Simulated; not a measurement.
Base system: K2S in the anti-fluorite structure (space group Fm-3m, No. 225; a = 7.462 Å). Axes: x, y, z lie along the cube axes.

The values are results of DFT with PBE, PAW potentials and a 420 eV plane-wave cutoff, without spin-orbit coupling, not measurements.

Before the change:

| Quantity | Value |
|---|---|
| Valley order | Γ 2.32 eV; X along ⟨100⟩ 3.50 eV |

It is then changed as follows: a pure shear with ε_xy = ε_yx = 0.0029; the atoms relax in the strained cell.

What happens to the valley order and stress?

The valley order (the lowest conduction-band minima on the path, energy above the VBM, named in the base's zone) changes from Γ 2.32 eV; X along ⟨100⟩ 3.50 eV to Γ 2.32 eV; X along [001] 3.50 eV; X along [100] 3.50 eV; the stress (xx, yy, zz, yz, xz, xy; compression positive) amounts to (0.01, 0.01, 0.01, 0.00, 0.00, -0.05) GPa.

The levels and masses belong to the bands next to the band gap. Whether these cells are dynamically stable was not tested.
